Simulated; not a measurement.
# BaTiO3: response to strain

Base system: BaTiO3 (space group P4mm, No. 99; a = 3.9851 Å, c = 4.2043 Å). Axes: x, y, z lie along a, b, c of the conventional cell.

Strains are applied to the cell and any free atomic positions relax; under biaxial strain the out-of-plane vector relaxes too; under stress the whole cell relaxes.

Levels (PAW, earlier PAW set): PBE (420 eV, scalar-relativistic without spin-orbit coupling); r2SCAN (500 eV, spin-orbit coupling left out).

The base cell above is that of PBE; each level relaxes its own structures.

```csv
case,"smallest direct gap, PBE","smallest direct gap, r2SCAN"
"biaxial strain −0.74 %, plane normal [001], relaxed out of plane",2.47 eV,2.79 eV
"biaxial strain +2.06 %, plane normal [001], relaxed out of plane",2.20 eV,2.48 eV
"biaxial strain +4.12 %, plane normal [001], relaxed out of plane",2.02 eV,___
isotropic strain +3.88 %,2.29 eV,2.61 eV
"uniaxial stress, 3 GPa compression along x",2.45 eV,___
"uniaxial stress, 1 GPa compression along z",2.32 eV,___
```

Problem. Some entries are withheld; estimate them.

Solution. 
- biaxial strain +4.12 %, plane normal [001], relaxed out of plane, smallest direct gap, r2SCAN: 2.30 eV
- uniaxial stress, 3 GPa compression along x, smallest direct gap, r2SCAN: 2.75 eV
- uniaxial stress, 1 GPa compression along z, smallest direct gap, r2SCAN: 2.64 eV

PBE lies below r2SCAN in every row, by 0.28 eV to 0.33 eV. They put the cases in the same order.

Beyond what the load breaks, stability against distortions was not tested. All final runs are without spin polarisation.
